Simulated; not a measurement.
Take Li2Se in the anti-fluorite structure (space group Fm-3m, No. 225; a = 6.0063 Å) as the base.

Structures relaxed with PBE, spin-orbit coupling left out.

Base:

Simulated powder pattern, Cu Kα1, λ = 1.54056 Å (kinematic, ideal powder, no thermal factors, no anomalous dispersion; the 10 strongest lines at most, above 2 %, up to 2θ = 90°):

```
2θ (°)  I/Imax (%)    hkl
------  ----------  -----
25.67          100  (111)
29.72           39  (200)
42.54           48  (220)
50.34           46  (311)
52.75           10  (222)
61.73          7.9  (400)
67.97           18  (331)
69.99           13  (420)
77.85           16  (422)
83.58           14  (511)
```

After one change:

Simulated powder pattern, Cu Kα1, λ = 1.54056 Å (kinematic, ideal powder, no thermal factors, no anomalous dispersion; the 10 strongest lines at most, above 2 %, up to 2θ = 90°):

| 2θ (°) | I/Imax (%) |
|---|---|
| 25.09 | 100 |
| 29.05 | 39 |
| 41.55 | 49 |
| 49.15 | 46 |
| 51.49 | 10 |
| 60.21 | 8.0 |
| 66.27 | 19 |
| 68.22 | 13 |
| 75.81 | 16 |
| 81.32 | 14 |

Q: Which change produced these results?
A. pressure −2 GPa
B. pressure 0.3 GPa
C. pressure 0.7 GPa
D. pressure 1.5 GPa

A: A, pressure −2 GPa. Its volume per atom is 19.31 Å³ against 18.06 Å³, and its space group is Fm-3m (No. 225).

Load acts through the strain it causes; cell and atoms are relaxed under it. Stability against distortions was not tested.
